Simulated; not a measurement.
**BaZrO3: stress against strain**

BaZrO3 (cubic perovskite, Pm-3m, 15.107 Å³/atom at rest, cube axes along x, y and z) under a strain ε along a cube axis (axis z), the other axes held. PBE in a plane-wave DFT program (PAW, default set), 420 eV, 8×8×8 Γ-centred mesh, Fermi-Dirac smearing 0.05 eV; ions are relaxed within the symmetry of each cell. Stress is positive for a compressed cell.

Here s stands for strain and y for stress zz.

```csv
strain (%),stress zz (GPa)
-3.00,?
-1.20,3.73
-0.60,1.81
0.00,0.01
0.60,-1.68
1.20,-3.26
```

Question: Using a straight line, estimate the missing y at s = -3.00 from the other rows, showing the fit.

Answer: Means: s 0, y 0.122. About the means, the sum of products is -10.482 and the sum of squares of s is 3.6000; the slope is their ratio. Least squares gives y = 0.122 - 2.9117·s. Residuals (row less fit): 0.114, -0.059, -0.112, -0.055, 0.112; standard error 0.122 (degrees of freedom: 3). The slope gives the elastic constant C11 = 291 ± 6 GPa. At the withheld row, y = 0.122 - 2.9117 × (-3.0) = 8.857 GPa. The calculation gives 10.28 GPa, 1.423 GPa above the prediction (10.5 % of the range of y in the table). The row lies outside the fitted rows, so this is an extrapolation. From the scatter of the fitted rows alone, a prediction at this place has a standard error of 0.235 GPa, so the miss is 6.1 times that.

One order more, fitted to all 11 runs of the series, follows each within 0.04, so the miss is the next term of a smooth law. The primitive cell can neither tilt nor turn polar against its symmetry, as such crystals can under strain. Rows are the converged runs of the series near zero and its far end; series whose fitted rows scatter by over a few per cent of the range, as at a crossing or softening among them, aren't shown in this form. Most that stay on the fit to the last digits aren't either.
